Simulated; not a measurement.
The parent structure is Mo in the bcc (W type) structure (space group Im-3m, No. 229; a = 3.1509 Å).

The other end (x = 1) is Cr in the bcc (W type) structure (space group Im-3m, No. 229; non-magnetic): 11.34 Å³/atom, gap zero.

The values are results of r2SCAN, PAW, 500 eV (spin-orbit coupling left out), earlier PAW set, not measurements.

For the base:

```
Quantity                        Result
-----------------------------  -------
Shortest interatomic distance  2.729 Å
```

Perturbation: Cr replaces 33.3 % of the Mo, ordered in a cell of 3 atoms (starting symmetry P-3m1) and fully relaxed.

Tabulated Pauling electronegativity and covalent radius: Mo 2.16, 1.54 Å; Cr 1.66, 1.39 Å.

Starting cell:

```
CELL_PARAMETERS angstrom
     -1.52579     1.52579     1.52579
     -3.05159    -3.05159     0.00000
      3.05159     0.00000     3.05159
ATOMIC_POSITIONS crystal
  Mo 0.00000 0.00000 0.00000
  Cr 0.66667 0.33333 0.66667
  Mo 0.33333 0.66667 0.33333
```

**Question.** What does the calculation give for the mixing energy after the change?

**Answer.** The mixing energy is +0.09 eV/atom (to 0.01 eV only: unlike meshes or grids).

**Question.** How does this affect the shortest interatomic distance?

**Answer.** The shortest interatomic distance decreases by 0.086 Å, from 2.729 Å to 2.643 Å.

These are small ordered cells, not random alloys; other orderings at the same x differ. No phonon test of stability was made. Starting moments died away, wholly or in part, for x(Cr) = 0.333, 3 atoms, P-3m1 and Mo → Cr; another magnetic solution may exist. The final runs are not spin-polarised. Real Cr is antiferromagnetic at low temperature and ambient pressure, an order that this cell doesn't hold.
